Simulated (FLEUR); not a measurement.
A self-consistent single point of BaS (Fm-3m, 2 atoms in the cell) with FLEUR.

Method of the run: FLEUR with PBEsol, all-electron FLAPW (FLEUR), scalar-relativistic valence.

```xyz
2
Lattice="0.0000 3.2046 3.2046 3.2046 0.0000 3.2046 3.2046 3.2046 0.0000" Properties=species:S:1:pos:R:3 pbc="T T T"
Ba     0.0000     0.0000     0.0000
S      3.2046     3.2046     3.2046
```

Reference input (self-consistent single point, DFT, PBEsol, all-electron FLAPW (FLEUR), scalar-relativistic valence): Kmax = 3.8 1/bohr; GmaxXC = 15.2 1/bohr; xcFunctional = PBEs; jspins = 1; l_soc = F; mode = hist; fermiSmearingEnergy = 0.00073499 Htr; mesh (inpgen div1-3) = 3 3 3; inpgen gamma flag = false; Gmax = 15.2 1/bohr; numbands = 0; maxIterBroyd = 25. This run's input differs from it in these lines:

```diff
@@ -15,3 +15,3 @@
 &exco xctyp='PBEs' /
-&kpt div1=3 div2=3 div3=3 /
+&kpt div1=10 div2=10 div3=10 gamma=t /
 &end /
```

Log, with long lists cut:

```
 Iteration:     1   Distance:       5.96091982 me/bohr^3
 Iteration:     2   Distance:       5.27827651 me/bohr^3
 Iteration:     3   Distance:       2.40767459 me/bohr^3
 Iteration:     4   Distance:       1.62925656 me/bohr^3
 Iteration:     5   Distance:       0.47098719 me/bohr^3
   [... 6 lines left out ...]
 Iteration:    12   Distance:       0.00025431 me/bohr^3
 Iteration:    13   Distance:       0.00002488 me/bohr^3
 Iteration:    14   Distance:       0.00001926 me/bohr^3
 Iteration:    15   Distance:       0.00000445 me/bohr^3
 Run finished successfully
 Stop message:
   Structural relaxation: Done

[file out, last iteration]
             iter=     16
[...]
          total density-effective poten   -1.4313462486E+04
          total charge density-energy d   -2.2018634765E+02
 Updated energy parameters for spin:           1
[...]
 fermi energy and band-weighting factors:

[...]
FERMIE:
          first approx. to ef    (T=0)  :   0.187914 htr   (energy of the highest occ. eigenvalue)
          number of occ. states  (T=0)  :        376
          first approx. to seigv (T=0)  :  -2.268199 htr
          sum of weights of occ. states :   8.000000
          sum of semicore charge        :   0.000000 e
FERHIS:  Fermi-Energy by histogram:
          bandgap                     :   0.077088 htr
   [... lines left out ...]
          charge neutrality (T=0)     :   0.000000    (zero if the highest occ. eigenvalue is "entirely" occupied)
 Direct bandgap for spin            1 :    8.1312451860103024E-002  Htr
 ---->    free energy=                     -8534.9039209468 htr
   [... lines left out ...]
      extrapolation for T->0
 ---->    total electron energy=           -8534.9039209468 htr
 ***** TOTAL FORCES ON ATOMS *****
 TOTAL FORCE FOR ATOM TYPE=  1  X=  0.000   Y=  0.000   Z=  0.000
                       FX_TOT= 0.000000 FY_TOT= 0.000000 FZ_TOT= 0.000000
 TOTAL FORCE FOR ATOM TYPE=  2  X=  6.056   Y=  6.056   Z=  6.056
                       FX_TOT= 0.000000 FY_TOT= 0.000000 FZ_TOT= 0.000000
 Structural relaxation: Done
```

The run converged in 15 iterations. FLEUR gives forces in its relaxation mode, with a further iteration, so its stop message speaks of a relaxation. Against the reference run the free energy goes down by 15.3 meV/atom and the gap on the mesh goes from 2.385 to 2.098 eV.

The starting cell has typed, rounded lattice constants, without a prior relaxation at this level. Its lattice was rescaled by up to half a per cent. Values depend on the basis (sphere radii, cutoffs, local orbitals), which need not be converged.

Cost on one core of a shared machine: roughly 80 s.
